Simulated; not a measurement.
Take Bi2Se3 in the Bi2Te3 type structure (space group R-3m, No. 166; a = 4.144 Å, c = 28.448 Å (hexagonal axes)) as the base.

The other end (x = 1) is Bi2Te3 (space group R-3m, No. 166): 33.65 Å³/atom, gap 0.26 eV.

All numbers come from PBE-D3(BJ) (PAW; 420 eV plane waves; spin-orbit coupling left out).

For the base:

```
Property            Result
-------------  -----------
Band gap           0.16 eV
Gap character  direct at Γ
```

The change: Te replaces 33.3 % of the Se, ordered in a cell of 5 atoms (starting symmetry R-3m) and fully relaxed. Te fills the middle layer of each quintuple layer, a hypothetical order: in the real alloys Se prefers that site.

Starting cell:

```yaml
crystal:
  lattice:
    - [-2.11566, -3.66443, 0.00000]
    - [-4.23132, 0.00000, 0.00000]
    - [-2.11566, -1.22148, -9.68175]
  atoms:
    - { symbol: Bi, position: [0.40087, 0.40087, 0.79738] }
    - { symbol: Bi, position: [0.59913, 0.59913, 0.20262] }
    - { symbol: Te, position: [0.00000, 0.00000, 0.00000] }
    - { symbol: Se, position: [0.21052, 0.21052, 0.36843] }
    - { symbol: Se, position: [0.78948, 0.78948, 0.63157] }
```

### Question
How does this affect the mixing energy, band gap, deviation of the volume from the linear and gap character?

### Answer
The mixing energy comes out as +28 meV/atom; the band gap grows by 0.38 eV (0.16 eV → 0.54 eV); the deviation of the volume from the linear (Vegard-type) interpolation is -0.3 %; the gap character (in this cell's own zone, which can be folded) stays direct at Γ.

The mixing energy belongs to this unfavourable order, with Te in the middle layer, and doesn't show that the real alloy is unstable. Spin-orbit coupling, left out here, inverts the band edges at Γ in Bi2Se3 and Bi2Te3 and makes them topological insulators, so these gaps and their change can't be compared with measured ones. Stability against distortions was not tested.
